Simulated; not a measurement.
# Response to strain in VPbO3

The reference is VPbO₃ (space group P4mm, No. 99; ferromagnetic).

```
VPbO3
1.0
    3.75111     0.00000     0.00000
    0.00000     3.75111     0.00000
    0.00000     0.00000     4.73230
V Pb O
1 1 3
Cartesian
  0.00000   0.00000   2.68571
  1.87556   1.87556   0.03501
  0.00000   0.00000   1.02563
  0.00000   1.87556   3.26511
  1.87556   0.00000   3.26511
```

Cartesian axes are those of the cell as printed.

Strains are applied to the cell and any free atomic positions relax; under biaxial strain the out-of-plane vector relaxes too.

All numbers come from PBEsol/PAW, scalar-relativistic without spin-orbit coupling.

Notes on the quantities. pressure: mean of the normal stresses, compression positive.

```csv
change,pressure,shortest interatomic distance,largest site moment
base,0.0 GPa,1.660 Å,0.67 μB
"biaxial strain −1.68 %, plane normal [001], relaxed out of plane",___,___,0.67 μB
isotropic strain −2.38 %,___,1.691 Å,0.68 μB
isotropic strain +2.33 %,___,1.641 Å,0.67 μB
```

### Question
What belongs in the blanks?

### Answer

- biaxial strain −1.68 %, plane normal [001], relaxed out of plane, pressure: 2.0 GPa
- biaxial strain −1.68 %, plane normal [001], relaxed out of plane, shortest interatomic distance: 1.668 Å
- isotropic strain −2.38 %, pressure: 6.7 GPa
- isotropic strain +2.33 %, pressure: -4.5 GPa

The magnetic state is the one reached from the starting moments; the real material's order can differ, and small cells can't hold many antiferromagnetic ones. No phonon test of stability was made. No Hubbard U is applied, and correlation can decide whether such a compound is a metal.
